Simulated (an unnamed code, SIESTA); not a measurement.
## Code comparison for BaTiO₃ (P4mm, 5 atoms in the cell)

Self-consistent single point.

```yaml
crystal:
  lattice:
    - [3.99000, 0.00000, 0.00000]
    - [0.00000, 3.99000, 0.00000]
    - [0.00000, 0.00000, 4.04000]
  atoms:
    - { symbol: Ba, position: [0.00000, 0.00000, 0.00000] }
    - { symbol: Ti, position: [0.50000, 0.50000, 0.51300] }
    - { symbol: O, position: [0.50000, 0.50000, 0.97700] }
    - { symbol: O, position: [0.00000, 0.50000, 0.48700] }
    - { symbol: O, position: [0.50000, 0.00000, 0.48700] }
```

Shared settings, as the unnamed code writes them: kpoints.mp_grid.grid = 7 7 7; magnetization.spin_orbit = true; scf.occupations.method = fermi_dirac; scf.occupations.width = 0.05 eV. Potentials and cutoffs stand in the table.

```
code                                                                                                                                                         model  pressure (GPa)  largest force (eV/Å)  gap on the mesh (eV)       cutoff
------  ----------------------------------------------------------------------------------------------------------------------------------------------------------  --------------  --------------------  --------------------  -----------
SIESTA  GGA PBE with spin-orbit coupling, numerical atomic orbitals DZP, PseudoDojo PBE fully relativistic norm-conserving potentials (rewritten from UPF to PSML)               –                 0.183                 1.835  grid 350 Ry
unnamed                                                                                                            PBE with spin-orbit coupling, default PAW files            2.26                 0.187                 1.942       420 eV
```

Size of the force on each atom (eV/Å): Sizes of forces hide their directions.

```
code      Ba1    Ti2     O3     O4     O5
------  -----  -----  -----  -----  -----
SIESTA  0.062  0.183  0.113  0.011  0.011
unnamed  0.008  0.187  0.099  0.048  0.048
```

A dash marks a value that a program does not give, or that is left out as unsure.

Gaps are read on the mesh. The unnamed code's pressure is given without the Pulay correction for the finite cutoff; with it, the pressure is 2.81 GPa.

The spread over the programs that give each value: largest force within 0.004 eV/Å; gap on the mesh within 0.107 eV.

SIESTA uses small atom-centred bases, whose incompleteness enters pressures, forces and empty levels differently from a plane-wave cutoff.

The starting cell has typed, rounded lattice constants, without a prior relaxation at this level.

Keys are those of the unnamed code.
